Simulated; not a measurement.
Input:

End structure of the 2x1 (101) surface of anatase TiO2 (cut with top plane O):

```yaml
crystal:
  lattice:
    - [7.59752, 0.00000, 0.00000]
    - [1.89938, 5.20899, 0.00000]
    - [0.00000, 0.00000, 28.50000]
  atoms:
    - { symbol: O, position: [0.14089, 0.43645, 0.33526] }
    - { symbol: O, position: [0.64089, 0.43645, 0.33526] }
    - { symbol: Ti, position: [0.06428, 0.74287, 0.36727] }
    - { symbol: Ti, position: [0.56428, 0.74287, 0.36727] }
    - { symbol: O, position: [0.28898, 0.84409, 0.35911] }
    - { symbol: O, position: [0.78898, 0.84409, 0.35911] }
    - { symbol: O, position: [0.46828, 0.12690, 0.38395] }
    - { symbol: O, position: [0.96828, 0.12690, 0.38395] }
    - { symbol: Ti, position: [0.19890, 0.20438, 0.38398] }
    - { symbol: Ti, position: [0.69890, 0.20438, 0.38398] }
    - { symbol: O, position: [0.11103, 0.55589, 0.41952] }
    - { symbol: O, position: [0.61103, 0.55589, 0.41952] }
    - { symbol: O, position: [0.21927, 0.12291, 0.45736] }
    - { symbol: O, position: [0.71927, 0.12291, 0.45736] }
    - { symbol: Ti, position: [0.13521, 0.45918, 0.48977] }
    - { symbol: Ti, position: [0.63521, 0.45918, 0.48977] }
    - { symbol: O, position: [0.36508, 0.53967, 0.49123] }
    - { symbol: O, position: [0.86508, 0.53967, 0.49123] }
    - { symbol: O, position: [0.04246, 0.83018, 0.50877] }
    - { symbol: O, position: [0.54246, 0.83018, 0.50877] }
    - { symbol: Ti, position: [0.27233, 0.91067, 0.51023] }
    - { symbol: Ti, position: [0.77233, 0.91067, 0.51023] }
    - { symbol: O, position: [0.18826, 0.24694, 0.54264] }
    - { symbol: O, position: [0.68826, 0.24694, 0.54264] }
    - { symbol: O, position: [0.29651, 0.81396, 0.58048] }
    - { symbol: O, position: [0.79651, 0.81396, 0.58048] }
    - { symbol: Ti, position: [0.20863, 0.16547, 0.61602] }
    - { symbol: Ti, position: [0.70863, 0.16547, 0.61602] }
    - { symbol: O, position: [0.43926, 0.24295, 0.61605] }
    - { symbol: O, position: [0.93926, 0.24295, 0.61605] }
    - { symbol: O, position: [0.11856, 0.52576, 0.64089] }
    - { symbol: O, position: [0.61856, 0.52576, 0.64089] }
    - { symbol: Ti, position: [0.34325, 0.62698, 0.63273] }
    - { symbol: Ti, position: [0.84325, 0.62698, 0.63273] }
    - { symbol: O, position: [0.26665, 0.93341, 0.66474] }
    - { symbol: O, position: [0.76665, 0.93341, 0.66474] }
```

Slab: 36 atoms, 9.4 Å thick at the start (thin: gaps and levels are the slab's own); k 3x4x1, smearing 0.01 eV, dipole-corrected; single point; on the structure that PBE left under its start's symmetry; no spin, no spin-orbit, no U.

Question: What highest filled level below the top vacuum level does r2SCAN, at the PBE geometry give?

Answer: 7.85 eV

Question: What is the computed gap of the slab on its k-mesh (r2SCAN, at the PBE geometry)?

Answer: 2.90 eV
